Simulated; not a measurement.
**EuO: thickness series**

The parent structure is EuO in the rock salt structure (space group Fm-3m, No. 225; ferromagnetic).

```xyz
2
Lattice="0.0000 2.5308 2.5308 2.5308 0.0000 2.5308 2.5308 2.5308 0.0000" Properties=species:S:1:pos:R:3 pbc="T T T"
O      0.0000     0.0000     0.0000
Eu     2.5308     2.5308     2.5308
```

Cartesian axes are those of the cell as printed.

Free-standing slabs (2 atom(s) a layer) normal to the z axis with 15 Å of vacuum; in-plane cell held at bulk.

Method: PBE, no SOC.

Notes on the quantities. excess energy per area of both faces: slab less bulk energy over the cell's area: twice a surface energy; uncertain by up to 0.2 J/m².

```csv
variant,excess energy per area of both faces,thickness between the outermost nuclei,shortest interatomic distance
base,–,–,2.531 Å
1 layer,–,–,2.531 Å
2 layers,0.97 J/m²,2.56 Å,2.352 Å
3 layers,1.2 J/m²,5.08 Å,2.429 Å
4 layers,1.1 J/m²,7.59 Å,2.416 Å
5 layers,1.1 J/m²,10.11 Å,2.428 Å
6 layers,1.1 J/m²,12.64 Å,2.431 Å
7 layers,1.1 J/m²,15.17 Å,2.433 Å
```

The magnetic state is the one reached from the starting moments; the real material's order can differ, and small cells can't hold many antiferromagnetic ones. The state of the 4f shell was not checked for lower solutions. Slab and bulk use different k-meshes, which limits the precision of the excess energy. No phonon test of stability was made. No Hubbard U is applied, and correlation can decide whether such a compound is a metal.
